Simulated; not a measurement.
**CH3 on the 1x1 (10-10) surface of wurtzite AlN (cut with top plane Al + N), one in a 1x1 cell, started at the site 'top Al'**

Host crystal: wurtzite AlN, with a band gap (PBE, scalar-relativistic without spin-orbit coupling).

Calculation: PBE (plane waves to 420 eV, PAW).

Set-up: 20 atoms, 8.9 Å thick at the start under the adsorbate (thin: gaps and levels are the slab's own); mesh 6x4x1; 0.01 eV smearing; dipole correction on; 8 atoms held, the rest relaxed; no symmetry held; spin-polarised, ending with about 1.0 μB a cell; orders that need a larger cell were not tried, no spin-orbit, no U, no dispersion correction. At the end it is bonded to Al. In PBE it is, or lies within 0.03 eV of, the lowest of the starts that converged.

```json
{
  "adsorption energy against CH4(g) − ½ H2(g)": "150 kJ/mol",
  "gap_of_the_slab_on_its_k_mesh": "0.25 eV",
  "highest_filled_level_below_the_top_vacuum_level": "6.28 eV",
  "change_of_the_step_from_the_bottom_to_the_top_vacuum_level_against_the_clean_slab": "0.65 eV",
  "energy_released_by_relaxation": "0.72 eV",
  "height of the binding atom over the mean of the host atoms within 0.3 Å of the top one": "1.956 Å",
  "magnetic_moment_of_the_cell": "1.00 μB",
  "nearest_host_atoms_of_the_binding_atom": "Al at 2.00 Å, N at 3.20 Å, N at 3.28 Å",
  "largest_move_of_a_host_atom": "0.37 Å",
  "note": "in the relaxation the adsorbate left its starting site by 0.6 Å",
  "cost": "roughly 7 core-minutes"
}
```

A negative adsorption energy means that the adsorbate is more stable on the surface than in its reference.
